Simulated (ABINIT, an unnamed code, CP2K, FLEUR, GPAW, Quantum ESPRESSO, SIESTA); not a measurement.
**One structure in several programs: SnO2 (Pnnm, 6 atoms in the cell)**

Self-consistent single point, at a second geometry (lattice scaled by 0.98). First geometry:

```
CELL_PARAMETERS angstrom
      4.79135     0.00000     0.00000
      0.00000     4.86999     0.00000
      0.00000     0.00000     3.24317
ATOMIC_POSITIONS crystal
  Sn 0.50000 0.50000 0.50000
  Sn 0.00000 0.00000 0.00000
  O  0.29185 0.32104 0.00000
  O  0.70815 0.67896 0.00000
  O  0.79185 0.17896 0.50000
  O  0.20815 0.82104 0.50000
```

Shared settings, as the unnamed code writes them: kpoints.mp_grid.grid = 5 5 7; scf.occupations.method = fixed. Potentials and cutoffs stand in the table.

```tsv
code	model	ΔF from the first geometry (meV/atom)	pressure (GPa)	largest force (eV/Å)	gap on the mesh (eV)	cutoff
ABINIT	PBEsol, norm-conserving pseudopotentials (PseudoDojo nc-sr-04 PBEsol standard)	-6.0	4.85	0.136	1.304	42 Ha
SIESTA	GGA PBEsol, numerical atomic orbitals DZP, PseudoDojo PBEsol standard norm-conserving potentials (rewritten from UPF to PSML)	19.2	11.08	0.115	1.060	grid 350 Ry
FLEUR	PBEsol, all-electron FLAPW (FLEUR), scalar-relativistic valence	-6.2	–	–	1.291	Kmax 4.5 1/bohr
CP2K	PBEsol, GPW, DZVP-MOLOPT-SR-GTH basis, GTH-PBE potentials (GTH_POTENTIALS)	32.1	13.33	0.145	1.153	grid 450 Ry
Quantum ESPRESSO	PBEsol, GBRV 1.5 ultrasoft (PBESOL) pseudopotentials	-3.1	5.53	0.145	1.315	40 Ry
unnamed code	PBEsol, default PAW files made with PBE	-5.3	4.18	0.142	1.308	default
GPAW	PBEsol, GPAW PAW datasets PBEsol (made by gpaw-setup)	-11.0	–	0.123	1.331	950 eV
```

For the unnamed code (by 0.8 GPa) the energy change implies a higher mean pressure, against the two pressures, than for the other programs: a sign of finite-basis (Pulay) stress.

A dash marks a value that a program does not give, or that is left out as unsure.

Gaps are read on the mesh.

The spread over the programs that give each value: ΔF from the first geometry within 43.1 meV/atom; pressure within 9.15 GPa; largest force within 0.030 eV/Å; gap on the mesh within 0.271 eV.

SIESTA and CP2K use small atom-centred bases, whose incompleteness enters pressures, forces and empty levels differently from a plane-wave cutoff. FLEUR treats all electrons, but the usual bases taken here (sphere radii, linearisation, local orbitals, empty states) were not tested for convergence, so the values are no reference for the others. The unnamed code's pressure is given at a fixed set of plane waves, as the other plane-wave codes print theirs; with its correction for the finite basis it is 5.09 GPa (the shift of 0.90 GPa shows how far the cutoff is from converged). The pressure of GPAW is left out: its cutoff lies under the one at which its stress was checked. In the pressure, SIESTA (by 6.23) and CP2K (by 8.48) lie more than 1 GPa from the median of the plane-wave programs. In the gap, SIESTA (by 0.251) and CP2K (by 0.159) lie more than 0.12 eV from the median of the plane-wave programs. In the force vectors, SIESTA (by 0.086) lies more than 0.08 eV/Å from the median of the plane-wave programs.

The starting cell comes from a database of computed structures (which also holds hypothetical and non-ambient phases and stackings), without a prior relaxation at this level. Its lattice was rescaled by a random factor within 2.5 % of one. For this run, on top of that: lattice scaled by 0.98.

Keys are those of the unnamed code.
